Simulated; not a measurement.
Starting structure for the (111)A surface of zinc-blende AlP, Al-terminated, 2x2 cell from a buckled start (bottom of the slab: 3 H on 4 bottom sites).

```
CELL_PARAMETERS angstrom
      7.78987     0.00000     0.00000
     -3.89494     6.74623     0.00000
      0.00000     0.00000    31.50000
ATOMIC_POSITIONS crystal
  P  0.00000 0.00000 0.30435
  P  0.50000 0.00000 0.30435
  P  0.00000 0.50000 0.30435
  P  0.50000 0.50000 0.30435
  Al 0.33333 0.16667 0.32959
  Al 0.83333 0.16667 0.32959
  Al 0.33333 0.66667 0.32959
  Al 0.83333 0.66667 0.32959
  P  0.33333 0.16667 0.40531
  P  0.83333 0.16667 0.40531
  P  0.33333 0.66667 0.40531
  P  0.83333 0.66667 0.40531
  Al 0.16667 0.33333 0.43055
  Al 0.66667 0.33333 0.43055
  Al 0.16667 0.83333 0.43055
  Al 0.66667 0.83333 0.43055
  P  0.16667 0.33333 0.50627
  P  0.66667 0.33333 0.50627
  P  0.16667 0.83333 0.50627
  P  0.66667 0.83333 0.50627
  Al 0.00000 0.00000 0.53151
  Al 0.50000 0.00000 0.53151
  Al 0.00000 0.50000 0.53151
  Al 0.50000 0.50000 0.53151
  P  0.00000 0.00000 0.60723
  P  0.50000 0.00000 0.60723
  P  0.00000 0.50000 0.60723
  P  0.50000 0.50000 0.60723
  Al 0.33333 0.16667 0.63247
  Al 0.83333 0.16667 0.63247
  Al 0.33333 0.66667 0.63247
  Al 0.83333 0.66667 0.63247
  P  0.33333 0.16667 0.70819
  P  0.83333 0.16667 0.70819
  P  0.33333 0.66667 0.70819
  P  0.83333 0.66667 0.70819
  Al 0.16667 0.33333 0.73343
  Al 0.66667 0.33333 0.73343
  Al 0.16578 0.83926 0.72866
  Al 0.67531 0.83778 0.74136
  H  0.00000 0.00000 0.25864
  H  0.50000 0.00000 0.25864
  H  0.00000 0.50000 0.25864
```

These are PBE (plane waves to 420 eV, PAW) values and carry that method's errors.

Set-up: 43 atoms, 15.2 Å thick at the start with caps and adatoms; mesh 3x3x1; 0.025 eV smearing; dipole correction on; 8 atoms held, the rest relaxed; no symmetry held; spin-polarised, no spin-orbit, no U. Held atoms (counted from 1): 9, 10, 11, 12, 13, 14, 15, 16.

Question: Which atoms move most when this structure relaxes, how far, and what energy is gained?

Answer: the energy falls by 0.83 eV. The run ends with a moment of 2.9 μB a cell, a value that depends on the mesh. In PBE it is, or lies within 0.01 eV a 1x1 cell of, the lowest of the 2 structures of its composition computed so far; larger cells were not tried. Moves over a fifth of the largest (Å, atoms counted from 1):

```tsv
atom	Δx	Δy	Δz
Al39	0.03	-0.04	-0.50
P4	0.00	0.00	-0.28
Al40	-0.05	0.02	-0.17
Al5	0.00	0.16	-0.01
Al7	0.14	-0.08	-0.01
Al8	-0.14	-0.08	-0.01
H41	-0.02	0.01	0.15
H42	0.02	0.01	0.15
H43	0.00	-0.03	0.15
P1	0.02	-0.01	0.13
P2	-0.02	-0.01	0.13
P3	0.00	0.03	0.13
```

Path of the relaxation:

```tsv
step	E − E_final (eV)
1	0.828
2	0.202
3	0.044
4	0.006
5	0.000
6	0.000
```
